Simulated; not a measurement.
A geometry from early in the relaxation of the (331) surface of silicon in its 1x1 cell, relaxed from an ideal cut (the real face may reconstruct), outermost plane spacing 0.31 Å in the ideal cut.

```xyz
20
Lattice="3.8679 0.0000 0.0000 1.9339 8.4298 0.0000 0.0000 0.0000 28.0000" Properties=species:S:1:pos:R:3 pbc="T T T"
Si     1.9339     3.9931     8.1961
Si     3.8679     5.3241     8.5098
Si     3.8679     0.8873     9.4510
Si     1.9339     2.2184     9.7647
Si     3.8679     6.2115    10.7059
Si     1.9339     7.5425    11.0196
Si     1.9339     3.1057    11.9608
Si     3.8679     4.4368    12.2745
Si     0.0000     0.0000    13.2157
Si     1.9339     1.3310    13.5294
Si     3.8679     5.3241    14.4706
Si     1.9339     6.6551    14.7843
Si     1.9339     2.2184    15.7255
Si     3.8679     3.5494    16.0392
Si     1.9339     7.5425    16.9804
Si     1.9339     0.4437    17.2941
Si     3.8679     4.4368    18.2353
Si     1.9339     5.7678    18.5490
Si     1.9339     1.3310    19.4902
Si     3.8679     2.6620    19.8039
```

Model: 20-atom slab, 11.6 Å thick at the start, 7x3x1 mesh, Fermi-Dirac 0.025 eV, dipole correction, one frame; held to the part of the start's symmetry that the mesh allows, with no atom held fixed; no spin (no spin-polarised run to compare, though such a face may carry moments), no spin-orbit, no U.

### Question
Which of the atoms feel forces over three tenths of the largest in PBE run with an electronic-structure code, and what are they?

### Answer


```
atom  Fx (eV/Å)     Fy     Fz
----  ---------  -----  -----
Si1        0.00   0.88   0.47
Si20       0.00  -0.88  -0.47
Si2        0.00  -0.75   0.04
Si19       0.00   0.75  -0.04
Si4        0.00  -0.35  -0.51
Si17       0.00   0.35   0.51
Si3        0.00  -0.13   0.28
Si18       0.00   0.13  -0.28
```
